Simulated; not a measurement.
The reference is BaF2 in the fluorite structure (space group Fm-3m, No. 225).

```yaml
crystal:
  lattice:
    - [0.00000, 3.06871, 3.06871]
    - [3.06871, 0.00000, 3.06871]
    - [3.06871, 3.06871, 0.00000]
  atoms:
    - { symbol: Ba, position: [0.00000, 0.00000, 0.00000] }
    - { symbol: F, position: [0.25000, 0.25000, 0.25000] }
    - { symbol: F, position: [0.75000, 0.75000, 0.75000] }
```

Cartesian axes are those of the cell as printed.

Level of theory: plane-wave PAW DFT at the PBEsol level (unnamed code 420 eV), scalar-relativistic without spin-orbit coupling.

Before the change:

The smallest direct gap is 6.95 eV.

Perturbation: a free-standing slab of 4 layers (12 atoms, 3 a layer) is cut normal to [111], with 15 Å of vacuum and the in-plane cell held at bulk.

**Question.** Predict the new smallest direct gap and change of the spacing d12 from its bulk value of 0.886 Å.

**Answer.** The smallest direct gap falls by 0.57 eV, from 6.95 eV to 6.38 eV; the change of the spacing d12 from its bulk value of 0.886 Å comes out as -10.0 %.

No phonon test of stability was made.
